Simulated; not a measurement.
Li2O: pressure series

Start from Li2O in the anti-CdI2 type structure (space group P-3m1, No. 164).

```
Li2O
1.0
    3.05300     0.00000     0.00000
   -1.52650     2.64397     0.00000
    0.00000     0.00000     3.45994
O Li
1 2
Direct
  0.00000   0.00000   0.00000
  0.33333   0.66667   0.19663
  0.66667   0.33333   0.80337
```

Cell and atoms are relaxed at each pressure.

The values are results of PBE-D3(BJ), no spin-orbit coupling, not measurements.

For the base:

| Item | Result |
|---|---|
| Width of the top valence band | 1.37 eV |

### Question
The aim is a width of the top valence band between 2.53 eV and 2.77 eV. Which of these changes reaches it?
A. P = 15 GPa
B. P = −2 GPa
C. P = −1 GPa
D. P = 3 GPa
E. P = 75 GPa

### Answer
A, P = 15 GPa. It gives 2.64 eV; P = 3 GPa gives 1.64 eV; P = −1 GPa gives 1.25 eV; P = −2 GPa gives 1.09 eV; P = 75 GPa gives 4.45 eV. Changes not listed may reach it too

Relaxations can't break the symmetry they start with, and stability was not tested. So far from ambient conditions the real material may have changed phase. The base is a generated model structure; Li2O need not exist in this form.
